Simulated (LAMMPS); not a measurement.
Symmetric tilt boundaries about [1-10] in Mo (bcc) at 0 K, each the lowest of many starting structures.

Method: machine-learned potential (static), pair style snap, file Mo_Chen_PRM2017.snap; code LAMMPS.

```csv
rotation (°),energy,Σ,excess volume,plane
38.9,1.99 J/m²,9,0.46 Å,(114)
70.5,0.686 J/m²,3,0.14 Å,(112)
109,1.76 J/m²,3,0.32 Å,(111)
130,1.63 J/m²,11,0.31 Å,(332)
```
